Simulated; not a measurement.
# SiC: Si on a C site (antisite), symmetric start

The reference is a 24-atom supercell of SiC (space group P6_3mc, No. 186; a = 3.078 Å, c = 10.076 Å) at its relaxed geometry.

It is then changed as follows: one C atom is replaced by Si, atoms relaxed at fixed cell.

All numbers come from plane-wave PAW DFT at the PBEsol level (unnamed code 420 eV), no spin-orbit coupling. Γ-centred 6×6×6 mesh, Fermi–Dirac width 0.01 eV.

The gap of the supercell drops by 0.96 eV, from 2.12 eV to 1.16 eV and the total moment of the cell comes out as 0.0 μB. The energy gained by relaxation is 4.89 eV and the largest displacement of a host atom from its site in the perfect cell amounts to 0.27 Å. The mean distance from the defect site to its nearest host atoms goes up by 0.267 Å, from 1.89 Å to 2.15 Å.

In so small a cell the defect repeats every few ångströms: this is an ordered compound, not a dilute defect. The defect started on the symmetric site and kept its symmetry, so it may sit on a saddle. Seeded moments were not kept for Si on a C site (antisite). The defect cell is spin-polarised and ends with 0.0 μB.
